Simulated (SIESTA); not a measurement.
SIESTA run on LaAlO3 (P4mm, 5 atoms in the cell): self-consistent single point.

Method: GGA PBE, numerical atomic orbitals TZDP, PseudoDojo PBE standard norm-conserving potentials (rewritten from UPF to PSML) (SIESTA 5.4.2).

```
LaAlO3
1.0
    3.82905     0.00000     0.00000
    0.00000     3.82905     0.00000
    0.00000     0.00000     3.82905
La Al O
1 1 3
Cartesian
  0.00000   0.00000   0.05000
  1.91453   1.91453   1.91453
  1.91453   0.00000   1.91453
  0.00000   1.91453   1.91453
  1.91453   1.91453   0.00000
```

Reference input (self-consistent single point, DFT, GGA PBE, numerical atomic orbitals DZP, PseudoDojo PBE standard norm-conserving potentials (rewritten from UPF to PSML)): XC.functional = GGA; XC.authors = PBE; potentials = PseudoDojo PBE standard; PAO.BasisSize = DZP; PAO.EnergyShift = 0.005 Ry; MeshCutoff = 300 Ry; kgrid.MonkhorstPack = 3 3 3; OccupationFunction = FD; ElectronicTemperature = 0.02 eV; MaxSCFIterations = 150; SCF.Mixer.Method = Pulay; SCF.Mixer.Weight = 0.1. This run's input differs from it in these lines:

```diff
@@ -28,3 +28,3 @@
 XC.authors                   PBE
-PAO.BasisSize                DZP
+PAO.BasisSize                TZDP
 PAO.EnergyShift              0.005 Ry
```

The program printed (abridged):

```
reinit: Reading from file input.fdf

reinit: System Name: LaAlO3
reinit: System Label: laalo3

POLgen: Polarization orbital for state 3p
Split-norm parameter is too small, (degenerate 2nd zeta):   0.150000

Stopping Program from Node:    0
Stopping Program from Node:    0
```

The program stopped before any SCF iteration, while it built the basis of Al. TZDP asks for two zetas of the d orbital that polarizes Al 3p, and at a split norm of 0.15 the second could not be told from the first. DZP asks for only one polarization zeta, so it doesn't meet this step.

The starting cell has typed, rounded lattice constants, without a prior relaxation at this level. Its lattice was rescaled by up to half a per cent. One atom was moved a little off its site on purpose.
